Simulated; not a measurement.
O on the 1x1 (100) surface of rock-salt TiC (cut with top plane C + Ti), one in a 1x1 cell, energies for each (9.4 Å²). Energies are against ½ O2(g), without zero-point or thermal terms; each row is named by its start.

Method: PBE (plane waves to 420 eV, PAW).

Slab: 9 atoms, 6.6 Å thick at the start under the adsorbate (thin: gaps and levels are the slab's own); k 10x10x1, smearing 0.1 eV, dipole-corrected; 4 atoms held, the rest relaxed; each run with such symmetry as its start has; spin where the adsorbate may keep a moment, no spin-orbit, no U, no dispersion correction.

A negative adsorption energy means that the adsorbate is more stable on the surface than in its reference. Heights count from the host atoms within 0.3 Å of the top one.

| starting site | E_ads (eV) | height (Å) | nearest host atom (Å) | bonded to | Δ work function (eV) | lateral drift (Å) | moment (μB) |
|---|---|---|---|---|---|---|---|
| top C | -1.99 | ___ | C 1.34 | C + 4 Ti | 1.06 | 0.0 | 0.0 |
| top Ti | ___ | 1.77 | Ti 1.68 | Ti | ___ | 0.0 | 0.3 |
| hollow C-C-Ti-Ti | ___ | 1.33 | Ti 1.97 | 2 Ti | 2.16 | 0.0 | – |
| bridge C-Ti (span 2.2 Å) | -2.36 | 1.22 | C 1.36 | C + 3 Ti | 0.62 | 0.6 | – |

**Question.** Some entries are withheld; supply them.

**Answer.** 
- top C, height (Å): 1.31
- top Ti, E_ads (eV): 0.53
- top Ti, Δ work function (eV): 4.83
- hollow C-C-Ti-Ti, E_ads (eV): -0.45
